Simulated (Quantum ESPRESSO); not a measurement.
# Quick settings and what they miss: NaSr3 (P6_3/mmc, 8 atoms in the cell)

Self-consistent single point.

```yaml
crystal:
  lattice:
    - [8.48369, 0.00000, 0.00000]
    - [-4.24184, 7.34709, 0.00000]
    - [0.00000, 0.00000, 6.98961]
  atoms:
    - { symbol: Na, position: [0.66667, 0.33333, 0.25000] }
    - { symbol: Na, position: [0.33333, 0.66667, 0.75000] }
    - { symbol: Sr, position: [0.83234, 0.66468, 0.75000] }
    - { symbol: Sr, position: [0.16766, 0.33532, 0.25000] }
    - { symbol: Sr, position: [0.16766, 0.83234, 0.25000] }
    - { symbol: Sr, position: [0.83234, 0.16766, 0.75000] }
    - { symbol: Sr, position: [0.33532, 0.16766, 0.75000] }
    - { symbol: Sr, position: [0.66468, 0.83234, 0.25000] }
```

Method of the run: LDA (PZ), GBRV 1.5 ultrasoft (LDA) pseudopotentials (plane waves; Quantum ESPRESSO).

Base settings: ecutwfc = 40 Ry; ecutrho = 200 Ry; occupations = smearing; smearing = mp; degauss = 0.0073499 Ry; potentials = {Na: na_lda_v1.5.uspp.F.UPF, Sr: sr_lda_v1.uspp.F.UPF}; K_POINTS = automatic 3 3 3 0 0 0; conv_thr = 1e-08 Ry; mixing_beta = 0.5.

Tight run (finer mesh or higher cutoff; not a proven limit): ecutwfc: 40 Ry → 56 Ry; ecutrho: 200 Ry → 280 Ry; conv_thr: 1e-08 Ry → 7.3e-11 Ry; K_POINTS: automatic 3 3 3 0 0 0 → automatic 5 5 5 0 0 0. It gave Fermi level (on the code's own zero) 3.74 eV; pressure -1.62 GPa; largest force (vector length) 0.061 eV/Å.

Quick runs, as changes from the base:
- A: the base itself
- B: ecutwfc: 40 Ry → 28 Ry; ecutrho: 200 Ry → 140 Ry; K_POINTS: automatic 3 3 3 0 0 0 → automatic 4 4 4 1 1 1
- C: ecutwfc: 40 Ry → 38 Ry; ecutrho: 200 Ry → 304 Ry; smearing: mp → fd; degauss: 0.0073499 Ry → 0.019992 Ry; pseudopotentials: {Na: na_lda_v1.5.uspp.F.UPF, Sr: sr_lda_v1.uspp.F.UPF} → {Na: Na_ONCV_PBE-1.0.oncvpsp.upf, Sr: Sr_pbe_v1.uspp.F.UPF}; K_POINTS: automatic 3 3 3 0 0 0 → automatic 2 2 2 1 1 1; input_dft: default → pbesol [PBEsol]
- D: ecutwfc: 40 Ry → 38 Ry; ecutrho: 200 Ry → 304 Ry; pseudopotentials: {Na: na_lda_v1.5.uspp.F.UPF, Sr: sr_lda_v1.uspp.F.UPF} → {Na: Na_ONCV_PBE-1.0.oncvpsp.upf, Sr: Sr_pbe_v1.uspp.F.UPF}; K_POINTS: automatic 3 3 3 0 0 0 → automatic 4 4 4 0 0 0; input_dft: default → pbesol [PBEsol]
- E: smearing: mp → cold; degauss: 0.0073499 Ry → 0.0147 Ry; conv_thr: 1e-08 Ry → 7.3e-06 Ry; K_POINTS: automatic 3 3 3 0 0 0 → automatic 4 4 4 0 0 0

Energies are extrapolated to zero smearing width, which holds to low order in the width alone (under cold and Methfessel-Paxton smearing the free energy itself is taken).

Dashes: energy of C, D, another energy zero.

† marks runs with another functional, U, potentials or spin treatment: their distance from the tight run is not a convergence error alone.

The count of work is k-points × plane waves × bands × iterations; it is no time. Core times come from one kind of shared machine and are given to one figure; runs under 30 s give none.

The starting cell comes from a database of computed structures (which also holds hypothetical and non-ambient phases and stackings), without a prior relaxation at this level. Its lattice was rescaled by a random factor within 2.5 % of one.

```
run  energy less tight (meV/atom)  pressure less tight (GPa)  largest miss in a force vector (eV/Å)  count of work / tight  core time / tight (rough)
---  ----------------------------  -------------------------  -------------------------------------  ---------------------  -------------------------
A                            10.2                      -0.06                                  0.022                   0.20                        0.3
B                            66.3                      -1.43                                  0.001                   0.23                        0.2
C†                              –                       0.09                                  0.024                  0.054                        0.2
D†                              –                      -0.01                                  0.004                   0.37                        0.4
E                             3.0                       0.00                                  0.011                   0.26                        0.2
```

Among the runs at the tight run's level, the energy misses run from 3.0 to 66.3 meV/atom.

Left out of this page: 1 run of the series outside the window shown, repeating another row's setting, or not comparable.
